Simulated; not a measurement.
Base system: Nb in the bcc (W type) structure (space group Im-3m, No. 229; a = 3.271 Å).

It is then changed as follows: Zr replaces 50.0 % of the Nb, ordered in a cell of 4 atoms (starting symmetry P2_1/m) and fully relaxed.

The other end (x = 1) is Zr in the bcc (W type) structure (space group Im-3m, No. 229; a model cell): 21.81 Å³/atom, gap zero; this end may not be an ambient phase.

Levels (PAW): PBEsol (420 eV, no spin-orbit coupling); r2SCAN (500 eV, no spin-orbit coupling).

The geometry is relaxed with PBEsol.

```
Item              Result
---------------  -------
PBEsol pressure  0.0 GPa
```

With r2SCAN at the same geometry, the pressure goes from zero to 5.0 GPa.

Single points use the geometry relaxed with PBEsol. Their cutoffs differ, which shifts pressures a little. Each cell is one ordered arrangement of few atoms, which overstates ordering effects compared with a random alloy. No phonon test of stability was made. All final runs are without spin polarisation. This is not the structure that Zr has at room temperature and ambient pressure.
